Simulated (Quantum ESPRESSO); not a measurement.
# A self-consistent single point of SiC (F-43m, 2 atoms in the cell) with Quantum ESPRESSO

Computed with LDA (PZ), PSlibrary ultrasoft (LDA, with core correction, no semicore states) pseudopotentials (plane waves; Quantum ESPRESSO).

The input file:

```fortran
&CONTROL
 calculation = 'scf',
 outdir = './work',
 pseudo_dir = './',
 tprnfor = .true.,
 tstress = .true.,
/
&SYSTEM
 ibrav = 0,
 nat = 2,
 ntyp = 2,
 ecutwfc = 50,
 ecutrho = 450,
 occupations = 'smearing',
 smearing = 'fd',
 degauss = 0.0036749,
/
&ELECTRONS
 conv_thr = 1.0d-8,
 mixing_beta = 0.7,
/
ATOMIC_SPECIES
Si    28.0850  Si.pz-n-rrkjus_psl.1.0.0.UPF
C     12.0110  C.pz-n-rrkjus_psl.1.0.0.UPF
ATOMIC_POSITIONS {crystal}
Si    0.0000000000    0.0000000000    0.0000000000
C     0.2500000000    0.2500000000    0.2500000000
K_POINTS {automatic}
10 10 10  0 0 0
CELL_PARAMETERS {angstrom}
   0.0000000000     2.1909000000     2.1909000000
   2.1909000000     0.0000000000     2.1909000000
   2.1909000000     2.1909000000     0.0000000000
```

The program printed (abridged):

```
     Message from routine setup:
     using ibrav=0 with symmetry is DISCOURAGED, use correct ibrav instead
     G-vector sticks info
     --------------------
     sticks:   dense  smooth     PW     G-vecs:    dense   smooth      PW
     Sum        1069     475    151                22995     6855    1243

     bravais-lattice index     =            0
     lattice parameter (alat)  =       5.8551  a.u.
     unit-cell volume          =     141.9366 (a.u.)^3
     number of atoms/cell      =            2
     number of atomic types    =            2
     number of electrons       =         8.00
     number of Kohn-Sham states=            8
     kinetic-energy cutoff     =      50.0000  Ry
     charge density cutoff     =     450.0000  Ry
     scf convergence threshold =      1.0E-08
     mixing beta               =       0.7000
     number of iterations used =            8  plain     mixing
     Exchange-correlation= LDA
                           (   1   1   0   0   0   0   0)

     crystal axes: (cart. coord. in units of alat)
               a(1) = (   0.000000   0.707107   0.707107 )
               a(2) = (   0.707107   0.000000   0.707107 )
               a(3) = (   0.707107   0.707107   0.000000 )

     reciprocal axes: (cart. coord. in units 2 pi/alat)
               b(1) = ( -0.707107  0.707107  0.707107 )
               b(2) = (  0.707107 -0.707107  0.707107 )
               b(3) = (  0.707107  0.707107 -0.707107 )

     ./Si.pz-n-rrkjus_psl.1.0.0.UPF
     Pseudo is Ultrasoft + core correction, Zval =  4.0
     Using radial grid of 1141 points,  6 beta functions with:
     Q(r) pseudized with 0 coefficients

     ./C.pz-n-rrkjus_psl.1.0.0.UPF
     Pseudo is Ultrasoft + core correction, Zval =  4.0
     Using radial grid of 1073 points,  4 beta functions with:
     Q(r) pseudized with 0 coefficients

     atomic species   valence    mass     pseudopotential
     Si                4.00    28.08500     Si( 1.00)
     C                 4.00    12.01100     C ( 1.00)

     24 Sym. Ops. (no inversion) found

   Cartesian axes

     site n.     atom                  positions (alat units)
         1        Si     tau(   1) = (   0.0000000   0.0000000   0.0000000  )
         2        C      tau(   2) = (   0.3535534   0.3535534   0.3535534  )

     number of k points=    47  Fermi-Dirac smearing, width (Ry)=  0.0037
                       cart. coord. in units 2pi/alat
        k(    1) = (   0.0000000   0.0000000   0.0000000), wk =   0.0020000
        k(    2) = (   0.0707107   0.0707107  -0.0707107), wk =   0.0160000
        k(    3) = (   0.1414214   0.1414214  -0.1414214), wk =   0.0160000
   [... 44 lines left out ...]

     Dense  grid:    22995 G-vectors     FFT dimensions: (  40,  40,  40)

     Smooth grid:     6855 G-vectors     FFT dimensions: (  27,  27,  27)

     Initial potential from superposition of free atoms

     starting charge       7.9995, renormalised to       8.0000

     Self-consistent Calculation

     iteration #  1     ecut=    50.00 Ry     beta= 0.70
     Davidson diagonalization with overlap
     ethr =  1.00E-02,  avg # of iterations =  3.9

     total energy              =     -23.64993866 Ry
     estimated scf accuracy    <       0.45205778 Ry

     iteration #  2     ecut=    50.00 Ry     beta= 0.70
     Davidson diagonalization with overlap
     ethr =  5.65E-03,  avg # of iterations =  2.0

     total energy              =     -23.78365826 Ry
     estimated scf accuracy    <       0.21374487 Ry

     iteration #  3     ecut=    50.00 Ry     beta= 0.70
     Davidson diagonalization with overlap
     ethr =  2.67E-03,  avg # of iterations =  1.3

     total energy              =     -23.82131461 Ry
     estimated scf accuracy    <       0.00154398 Ry

   [... 2 blocks of this kind left out ...]

     iteration #  6     ecut=    50.00 Ry     beta= 0.70
     Davidson diagonalization with overlap
     ethr =  1.98E-08,  avg # of iterations =  4.0

     total energy              =     -23.82240569 Ry
     estimated scf accuracy    <       0.00000114 Ry

     iteration #  7     ecut=    50.00 Ry     beta= 0.70
     Davidson diagonalization with overlap
     ethr =  1.43E-08,  avg # of iterations =  1.8

     End of self-consistent calculation

          k = 0.0000 0.0000 0.0000 (   869 PWs)   bands (ev):

    -6.1683   9.0315   9.0315   9.0315  15.1307  16.1196  16.1196  16.1196

          k = 0.0707 0.0707-0.0707 (   875 PWs)   bands (ev):

    -5.9748   8.0334   8.8971   8.8971  15.3681  16.3593  16.3593  16.3941

   [... 45 blocks of this kind left out ...]

     the Fermi energy is     9.7123 ev

!    total energy              =     -23.82240592 Ry
     estimated scf accuracy    <          6.9E-09 Ry
     smearing contrib. (-TS)   =      -0.00000000 Ry
     internal energy E=F+TS    =     -23.82240591 Ry

     The total energy is F=E-TS. E is the sum of the following terms:
     one-electron contribution =       5.54118598 Ry
     hartree contribution      =       2.32220567 Ry
     xc contribution           =     -10.86826494 Ry
     ewald contribution        =     -20.81753263 Ry

     convergence has been achieved in   7 iterations

     Forces acting on atoms (cartesian axes, Ry/au):

     atom    1 type  1   force =    -0.00000000    0.00000000    0.00000000
     atom    2 type  2   force =    -0.00000000    0.00000000   -0.00000000

     Total force =     0.000000     Total SCF correction =     0.000000

          total   stress  (Ry/bohr**3)                   (kbar)     P=      -72.46
  -0.00049260   0.00000000  -0.00000000          -72.46        0.00       -0.00
   0.00000000  -0.00049260  -0.00000000            0.00      -72.46       -0.00
  -0.00000000  -0.00000000  -0.00049260           -0.00       -0.00      -72.46

   JOB DONE.
```

The run converged in 7 iterations.

The starting cell has typed, rounded lattice constants, without a prior relaxation at this level. Its lattice was rescaled by up to half a per cent. With a pressure of about -7 GPa the cell is away from its equilibrium volume at this level.
